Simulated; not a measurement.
An input (r2SCAN, PAW, cutoff 500 eV, scalar-relativistic without spin-orbit coupling):

Input:
```yaml
crystal:
  lattice:
    - [4.5334686267, 0, 0]
    - [0, 4.5334686267, 0]
    - [0, 0, 3.1937055615]
  atoms:
    - { symbol: Ir, position: [0, 0, 0] }
    - { symbol: Ir, position: [0.5, 0.5, 0.5] }
    - { symbol: O, position: [0.30858691, 0.30858691, 0] }
    - { symbol: O, position: [0.80858691, 0.19141309, 0.5] }
    - { symbol: O, position: [0.19141309, 0.80858691, 0.5] }
    - { symbol: O, position: [0.69141309, 0.69141309, 0] }
basis: { ecutwfc: 500, ecutrho_ratio: 4, xc_grid: 4, fft_grid_basis: typed }
kpoints: { mp_grid: { grid: [11, 11, 15] } }
hamiltonian:
  xc: r2scan
  dispersion: none
  pseudopotentials: { kind: paw }
scf: { occupations: { method: fermi_dirac, width: 0.05 }, convergence: { dr2_threshold: 0.0000000006 } }
relax: { f_tol: 0.005, max_steps: 50 }
output: { forces: true, stress: true }
checkpoint: { write: state.ck, write_every: 1000 }
```

Task: Which symmetry and how many k-points will the program report, and about how many plane waves at Γ?

Result: Space group P42/mnm (ITA 136) with 16 operations, k-points 168 of 1815, and 1679 plane waves at Γ.

Task: And the final pressure?

Result: -8.64 GPa (compression positive).

The cells carry an imposed strain or load. Stability against distortions was not tested. No Hubbard U is applied, and correlation can decide whether such a compound is a metal. All final runs are without spin polarisation. The cell was made from IrO2 in the rutile structure (space group P4_2/mnm, No. 136) by this change: isotropic strain +1.02 %.
